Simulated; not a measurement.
This concerns the surface energy of the HfC(100) slab, the mean of its two faces. Reaction: 4 HfC (rock salt) → cell A.

Cell A: a slab of HfC (rock salt, Fm-3m) cut along (100), 8 atoms, oblique cell of 3.29 × 4.65 Å (10.8 Å²), symmetry P4/nmm within 0.02 Å, 7.0 Å thick under 16 Å of vacuum, in-plane vectors held at the crystal's; planes from bottom to top: HfC × 4; all atoms within 0.5 Å of the crystal's sites, in a cell too small to show a reconstruction; spin state with PBE: run without spin, k-point mesh 13×9×1.
```
CELL_PARAMETERS angstrom
      3.28912     0.00000     0.00000
     -3.28912     3.28912     0.00000
      0.00000     0.00000    22.97727
ATOMIC_POSITIONS crystal
  C  0.00000 0.00000 0.34796
  C  0.00000 0.50000 0.44919
  C  0.00000 0.00000 0.55081
  C  0.00000 0.50000 0.65204
  Hf 0.00000 0.00000 0.45024
  Hf 0.00000 0.50000 0.35199
  Hf 0.00000 0.00000 0.64801
  Hf 0.00000 0.50000 0.54976
```

Reference: HfC (rock salt, Fm-3m), 2 atoms in the cell, the relaxed perfect crystal repeated, atoms not moved again, k-point mesh 13×9×13 on the run's own vectors.

Computed with an electronic-structure code (plane waves, PAW), its PAW set soft_1, cutoff 500 eV. The structures are at rest with PBE, within the held lattices; other levels are single points on them. Neutral cells; Fermi-Dirac smearing of at most 0.05 eV in the solids, energies taken to zero width. The lattices are those relaxed with PBE, so at other levels the solids can be strained. A dispersion term (D3(BJ), or D4 for r2SCAN) was computed beside these levels and is taken off wherever the name lacks it. Nuclei at rest; no vibrational terms. Cells are local rest points, mostly with their start's symmetry. The runs are scalar-relativistic, without spin-orbit coupling. No correction for cell size.

Question: What value does r2SCAN give?

Answer: 1.91 J/m², for 4 HfC (rock salt) → cell A.

The program is a code for electronic structure.
